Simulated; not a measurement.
```xyz
2
Lattice="3.3008 0.0000 0.0000 1.6504 2.8586 0.0000 1.6504 -0.9529 2.4970" Properties=species:S:1:pos:R:3 pbc="T T T"
C      0.0000     0.0000     0.0000
Ta     1.6504     0.9529     1.2485
```

No spin polarisation.

Method: r2SCAN, no spin-orbit coupling. Γ-centred 22×22×22 mesh, Fermi–Dirac width 0.1 eV.

**Question.** Estimate the band gap.

**Answer.** Zero.

**Question.** Estimate the pressure.

**Answer.** -17.3 GPa.

Relaxations can't break the symmetry they start with, and stability was not tested. The cell may lie outside the range where this phase exists.
